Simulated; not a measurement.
Results of PBEsol (plane waves, PAW) for ZrO2 (Pnma, No. 62, 12 atoms in the cell; start mp-755089; a measured phase of this formula has another space group).

Numerical settings: plane-wave cutoff 520 eV, 6×10×6 k mesh (along the axes of the cell as run), Fermi–Dirac smearing 0.01 eV, scalar-relativistic PAW data made under PBE.

Cell (relaxed with PBEsol):

Space group Pnma (No. 62); a = 7.646 Å, b = 3.425 Å, c = 5.394 Å, α = β = γ = 90.00°

```json
[
 {"atom": "Zr", "site": "4c", "symmetry": ".m.", "x": "0.3301", "y": "0.2500", "z": "0.3567"},
 {"atom": "O", "site": "4c", "symmetry": ".m.", "x": "0.1099", "y": "0.2500", "z": "0.1089"},
 {"atom": "O", "site": "4c", "symmetry": ".m.", "x": "0.1428", "y": "0.2500", "z": "0.6305"}
]
```

Problem. What does this level give for the band gap, smallest direct gap on the k points sampled and Γ–Γ gap?

Solution. 
- band gap: 4.14 eV
- smallest direct gap on the k points sampled: 4.32 eV
- Γ–Γ gap: 4.41 eV

Spin–orbit coupling is not included.

Computed values are for the static lattice.

It cost very roughly 60 core-seconds of CPU time.

A start named mp-… is a Materials Project structure, which need not be a measured phase.
